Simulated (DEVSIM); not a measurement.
# In0.49Ga0.51P p-i-n diode

Device: In0.49Ga0.51P p-i-n diode, at 400 K.

```tsv
layer (left to right)	material	thickness (μm)	Nd (cm⁻³)	Na (cm⁻³)	τn (s)	τp (s)
1	In0.49Ga0.51P	0.320	-	1.1e18	5.5e-9	5.5e-9
2	In0.49Ga0.51P	0.440	6.7e12	-	5.5e-9	5.5e-9
3	In0.49Ga0.51P	3.90	5e17	-	5.5e-9	5.5e-9
```

Left contact: ohmic. Right contact: ohmic. Voltage is applied to the left contact. Recombination: SRH at mid-gap, radiative, Auger. Mobility is μmin + (μ − μmin)/(1 + (N/Nref)^α).

This is a model device: material constants are rounded textbook-type values typed into the input, and sizes, dopings and lifetimes were drawn at random. Values at 300 K; Nc and Nv go as T^1.5, mobilities as T to minus their exponent, the gap by Varshni's rule with the affinity fixed.

```
parameter         In0.49Ga0.51P
----------------  -------------
gap (eV)                   1.89
affinity (eV)                 4
permittivity               11.8
Nc (cm⁻³)                  9e17
Nv (cm⁻³)                1.3e19
μn (cm²/Vs)                1500
μp (cm²/Vs)                  80
μn,min                      400
μp,min                       15
Nref,n                     2e16
Nref,p                   1.5e17
αn                          0.7
αp                          0.8
T exponent of μn           1.66
T exponent of μp              2
B (cm³/s)                 1e-10
Cn (cm⁶/s)                3e-30
Cp (cm⁶/s)                3e-30
Varshni α (eV/K)         0.0005
Varshni β (K)               250
```

Simulated with DEVSIM: 1D drift-diffusion, Boltzmann statistics, complete ionisation; no tunnelling, impact ionisation, image-force lowering or self-heating.

- Potential step across the device at zero bias: 1.714 V
- Dark forward voltage at 1 A/cm²: 1.300 V
- Dark forward voltage at 100 A/cm²: 1.501 V

Dark reverse current:

```json
[
 {"V (V)": "-0.20", "J (A/cm²)": "-1.0e-9"},
 {"V (V)": "-0.50", "J (A/cm²)": "-2.0e-9"},
 {"V (V)": "-1.00", "J (A/cm²)": "-3.1e-9"},
 {"V (V)": "-1.50", "J (A/cm²)": "-3.8e-9"},
 {"V (V)": "-2.00", "J (A/cm²)": "-4.4e-9"},
 {"V (V)": "-3.00", "J (A/cm²)": "-5.1e-9"},
 {"V (V)": "-4.00", "J (A/cm²)": "-5.6e-9"},
 {"V (V)": "-5.00", "J (A/cm²)": "-6.0e-9"},
 {"V (V)": "-6.50", "J (A/cm²)": "-6.4e-9"},
 {"V (V)": "-8.00", "J (A/cm²)": "-6.6e-9"},
 {"V (V)": "-10.00", "J (A/cm²)": "-6.9e-9"}
]
```

Small-signal capacitance in reverse bias (quasi-static):

```tsv
V (V)	C (nF/cm²)
-0.2	24.1
-0.5	23.8
-1	23.5
-1.5	23.3
-2	23.1
-3	22.8
-4	22.6
-5	22.4
-6.5	22.1
-8	21.8
-10	21.4
```
